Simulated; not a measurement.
Start of a relaxation of MoS2 on MoS2 on MoS2 (MoS2 trigonal-prismatic (1H); facing atoms over hollows or bridges):

```yaml
crystal:
  lattice:
    - [3.15398, 0.00000, 0.00000]
    - [-1.57699, 2.73143, 0.00000]
    - [0.00000, 0.00000, 33.56000]
  atoms:
    - { symbol: S, position: [0.66667, 0.33333, 0.26818] }
    - { symbol: Mo, position: [0.33333, 0.66667, 0.31466] }
    - { symbol: S, position: [0.66667, 0.33333, 0.36114] }
    - { symbol: S, position: [0.33333, 0.66667, 0.45352] }
    - { symbol: Mo, position: [0.66667, 0.33333, 0.50000] }
    - { symbol: S, position: [0.33333, 0.66667, 0.54648] }
    - { symbol: S, position: [0.66667, 0.33333, 0.63886] }
    - { symbol: Mo, position: [0.33333, 0.66667, 0.68534] }
    - { symbol: S, position: [0.66667, 0.33333, 0.73182] }
```

Method: PBE+D3(BJ) (plane waves to 420 eV, PAW). Scalar-relativistic, without spin–orbit coupling; the runs are not spin-polarised. Its k-point mesh 12×12×1, Fermi–Dirac width 0.01 eV. A dipole correction is on.

Held fixed: the whole cell; free forces relaxed under 0.012 eV/Å.

What does it relax into, and how much energy is released?

The energy falls by 0.016 eV, and the end has space group P-6m2, which the start had and the run cannot lower; the largest move of an atom within the cell is 0.163 Å (S3).

```yaml
crystal:
  lattice:
    - [3.15398, 0.00000, 0.00000]
    - [-1.57699, 2.73143, 0.00000]
    - [0.00000, 0.00000, 33.56000]
  atoms:
    - { symbol: S, position: [0.66667, 0.33333, 0.27267] }
    - { symbol: Mo, position: [0.33333, 0.66667, 0.31936] }
    - { symbol: S, position: [0.66667, 0.33333, 0.36601] }
    - { symbol: S, position: [0.33333, 0.66667, 0.45337] }
    - { symbol: Mo, position: [0.66667, 0.33333, 0.50000] }
    - { symbol: S, position: [0.33333, 0.66667, 0.54663] }
    - { symbol: S, position: [0.66667, 0.33333, 0.63399] }
    - { symbol: Mo, position: [0.33333, 0.66667, 0.68064] }
    - { symbol: S, position: [0.66667, 0.33333, 0.72733] }
```
